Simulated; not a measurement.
## Effective masses and thermopower of SnO$_{2}$ under load (space group P4_2/mnm)

Consider the following.

```
CELL_PARAMETERS angstrom
      4.72929     0.00000     0.00000
      0.00000     4.72929     0.00000
      0.00000     0.00000     3.20084
ATOMIC_POSITIONS crystal
  Sn 0.00000 0.00000 0.00000
  Sn 0.50000 0.50000 0.50000
  O  0.30595 0.30595 0.00000
  O  0.69405 0.69405 0.00000
  O  0.80595 0.19405 0.50000
  O  0.19405 0.80595 0.50000
```

The numbers are results of r2SCAN, rigid bands (plane waves, PAW, scalar-relativistic), not measurements. Condition of this run: hydrostatic pressure of 4 GPa (compression positive) (the target of the relaxation). How the cell was made: cell and atoms relaxed with PBEsol, then loaded as said.

The band gap comes out as 1.90 eV, the electron conductivity mass (300 K, dilute) is 0.24 (x), 0.24 (y), 0.20 (z) mₑ and the hole conductivity mass (300 K, dilute) is 1.45 (x), 1.45 (y), 1.89 (z) mₑ. The effective density of states N_c (300 K) is 2.5e18 cm⁻³. The effective density of states N_v (300 K) is 4.8e19 cm⁻³, the density-of-states mass, electrons comes out as 0.21 mₑ and the density-of-states mass, holes is 1.54 mₑ. The Seebeck coefficient, n-type 1e19 cm⁻³, 300 K is -127 μV/K, the best n-type power factor at 300 K for τ = 10 fs (best axis; densities from 1e16 to 1e21 cm⁻³ tried, whether or not they can be reached) comes out as 2.2 μW/(cm·K²) at 1e19 cm⁻³ and the Seebeck coefficient, p-type 1e19 cm⁻³, 300 K is 347 μV/K. The best p-type power factor at 300 K for τ = 10 fs (best axis; densities from 1e16 to 1e21 cm⁻³ tried, whether or not they can be reached) is 5.0 μW/(cm·K²) at 1e20 cm⁻³.

Rigid bands; masses and Seebeck coefficients take one relaxation time τ for all states and one kind of carrier; polarons and phonon drag are left out. Spin-orbit coupling is left out; where it splits the top of the valence band, N_v and the p-type Seebeck coefficient come out somewhat high without it. Geometry: cell and atoms relaxed with PBEsol.
